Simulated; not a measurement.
**silicon: the defect Sc interstitial**

All values below come from PBE, PAW (plane waves to 420 eV). A 2×2×2 supercell of 64 sites was used; the energies come from a 2×2×2 shifted sampling of its zone. Site at the start: void with 4Si nearest. Energies of charged states are corrected for periodic images (point charge plus alignment at distant sites). Dielectric constants: PBE linear response of the host. Host gap at this level: 0.61 eV. Finite-size and sampling errors can reach tenths of an eV here. The semilocal functional narrows the gap, so deep levels can fall outside it. Spin–orbit coupling is left out. Each charge was run from one start only. Charges +1 and −1 were run without spin polarisation, so their magnetic states, which may lie lower, were not tried.

Formation energies E_f are given with the Fermi level at the valence-band maximum. Chemical conditions: impurity bounded by its compound with the host (Δμ(Sc) = -1.23 eV, bounded by Sc5Si3 (P6_3/mcm); only phases computed here count, gases as isolated molecules at 0 K). Silicon-richer silicides such as ScSi exist but aren't counted in this bound; they would lower Δμ(Sc), so the E_f given is a lower estimate for Sc in equilibrium with silicon. Reference phases: Sc: hcp Sc.

The name describes the start; the neighbours show where the added atom ended.

| charge | moment (μB) | largest move off a lattice site (Å) | neighbours of the added atom at the end (Å) | image correction with alignment (eV) | E_f, impurity bounded by its compound with the host (eV) |
|---|---|---|---|---|---|
| +2† | 1.0 | 0.18 | Si 2.51, Si 2.54, Si 2.54, Si 2.54 | 0.96 | – |
| +1† | not spin-polarised | 0.18 | Si 2.48, Si 2.55, Si 2.55, Si 2.55 | 0.36 | – |
| 0† | 3.0 | 0.16 | Si 2.52, Si 2.52, Si 2.52, Si 2.52 | 0.00 | 2.58 |
| −1† | not spin-polarised | 0.19 | Si 2.51, Si 2.51, Si 2.51, Si 2.57 | -0.13 | – |

† Not settled in this cell, so no level is given: charge +2: carriers not clearly localised; charge +1: carriers not clearly localised; charge 0: carriers not clearly localised; charge −1: a level filled in part, carriers not clearly localised, level within 0.1 eV of a band edge or past it.

Starting moments that weren't kept: charge 0 began with 1 μB and ended with 3.0.
